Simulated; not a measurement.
Results of PBEsol (plane waves, PAW) for rutile RuO2.

Numerical settings: plane-wave cutoff 520 eV, 12×12×18 k mesh (along the axes of the cell as run), Fermi–Dirac smearing 0.05 eV, no spin polarisation, scalar-relativistic PAW data made under PBE.

Results at a series of volumes:

| V (Å³/atom) | E − E_lowest (meV/atom) |
|---|---|
| 9.867 | 15.46 |
| 10.072 | 3.72 |
| 10.278 | 0.00 |
| 10.483 | 3.44 |
| 10.689 | 13.26 |

Fit the third-order Birch–Murnaghan equation and give B0 and B′.

V0 = 10.278 Å³/atom, B0 = 279 GPa, B′ = 4.7 (fit to the energies at full precision).

Shape and atoms are relaxed at each volume.

Measured, for comparison: bulk modulus 270 GPa (room temperature, no zero-point or thermal correction; as tabulated in LI and ZENG (2008), arXiv:0807.3251). Computed (rounded) less measured: bulk modulus +3 %. A static lattice is as a rule a little smaller and stiffer than an uncorrected measurement, which can account for part of this.

Note: the bulk modulus comes from volumes at which shape and atoms were relaxed.

The computed numbers hold no vibrational or temperature effects.

Computing time: about 12 core-minutes (a rough figure).

The program is a code for electronic structure.
